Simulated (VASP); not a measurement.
# InP: energy against strain

InP (zinc blende, F-43m, 26.410 Å³/atom at rest, cube axes along x, y and z) under a strain ε along a cube axis (axis z), the other axes held. PBE in VASP (plane waves, PAW), 480 eV, 10×10×10 Γ-centred mesh, Gaussian smearing 0.05 eV; ions are relaxed within the symmetry of each cell.

Here s stands for strain and y for E less E0.

| strain (%) | E less E0 (meV/atom) |
|---|---|
| -1.50 | 1.89 |
| -1.00 | 0.89 |
| -0.50 | 0.26 |
| 0.00 | 0.00 |
| 0.50 | 0.10 |
| 1.00 | 0.55 |
| 1.50 | 1.35 |
| 3.00 | ? |

Taking a parabola for y over the 7 complete rows: Least squares gives y = 0.000 - 0.1757·s + 0.7200·s². Residuals (row less fit): 0.006, -0.006, -0.008, 0.000, 0.008, 0.006, -0.006; standard error 0.008 (degrees of freedom: 4). Twice the quadratic coefficient over the volume, 2 × 0.7200 meV × 10⁴ × 0.1602 / 26.410 Å³, is the elastic constant C11 = 87 ± 0.4 GPa.

### Question
Predict the withheld y at s = 3.00 from the fit, and compare with the calculation.

### Answer
y = 0.000 - 0.1757 × 3.0 + 0.7200 × 3.0² = 5.953 meV/atom. The calculation gives 5.82 meV/atom, 0.133 meV/atom below the prediction (2.3 % of the range of y in the table). The row lies outside the fitted rows, so this is an extrapolation. From the scatter of the fitted rows alone, a prediction at this place has a standard error of 0.031 meV/atom, so the miss is 4.3 times that.

One order more, fitted to all 13 runs of the series, follows each within 0.01, so the miss is the next term of a smooth law. Rows are the converged runs of the series near zero and its far end; series whose fitted rows scatter by over a few per cent of the range, as at a crossing or softening among them, aren't shown in this form. Most that stay on the fit to the last digits aren't either.
